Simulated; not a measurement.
Worked calculations on one periodic cell of amorphous Si24O51Lu2: Si24O51Lu2, 77 atoms, volume 1158.2 Å³, made by a melt-quench on the CHGNet potential and relaxed with DFT. O atoms were pushed apart under 1.9 Å during the dynamics, to hinder bonds among them. It is a model cell: composition and starting density were chosen by hand, and all elements were melted together. Cycles of charging were run to anneal it. All values below come from PBE, scalar-relativistic without spin-orbit coupling (plane waves to 420 eV, PAW). Sampling: a 2×2×2 Γ-centred mesh; Fermi-Dirac width 0.02 eV; no spin polarisation. Its volume was held where the quench left it, its shape was free, and it stands at a mean pressure of 0.9 GPa with stress components up to 0.9 GPa; the relaxation ran on the zone centre alone. Its density went from a set 2.64 to 2.64 g/cm³. The cell is small and was quenched far faster than a real film, so it is one sample of the glass.

Four energies for an added electron at PBE on the zone centre alone (charged cells in a uniform background, spin-polarised): neutral at the neutral geometry -73746.822 eV; charged at the neutral geometry -73740.195 eV; charged and relaxed -73740.235 eV; neutral at the charged geometry -73746.769 eV.

Problem. Find the two relaxation energies and their sum, the reorganisation energy.

Solution. On charging: -73740.195 − (-73740.235) = 0.040 eV. On discharging: -73746.769 − (-73746.822) = 0.053 eV. The sum is 0.093 eV. The carrier's level spreads over 47 of the 77 atoms' worth, more than a fifth of the atoms or a third of the atoms of its main element (six at least), and the sum is small, so it counts as a band carrier, whose relaxation energy shrinks as the cell grows. PBE's self-interaction favours spread-out carriers, so a hybrid can localise more.

Four energies for a hole at PBE on the zone centre alone (charged cells in a uniform background, spin-polarised): neutral at the neutral geometry -73746.822 eV; charged at the neutral geometry -73748.839 eV; charged and relaxed -73749.246 eV; neutral at the charged geometry -73745.965 eV.

Problem. Find the two relaxation energies and their sum, the reorganisation energy.

Solution. On charging: -73748.839 − (-73749.246) = 0.407 eV. On discharging: -73745.965 − (-73746.822) = 0.857 eV. The sum is 1.264 eV. The carrier's level spreads over 3 of the 77 atoms' worth, so it counts as localised, most on one O atom with neighbours Si 1.59 Å, Lu 2.10 Å (neutral geometry). The values are uncorrected: the image energy of a point charge in this cell, 2.84 × 14.40 / (2 × 10.5) = 1.9 eV before screening, is screened by electrons alone at the fixed geometry and by ions too after relaxing, and the carrier can be spread before it relaxes, so the charging term can be off by up to that value times 1/ε∞, a large part of an eV. The discharging term compares two neutral cells, so it holds no image energy itself and is touched only through the relaxed geometry. PBE's self-interaction favours spread-out carriers, so a hybrid can localise more.
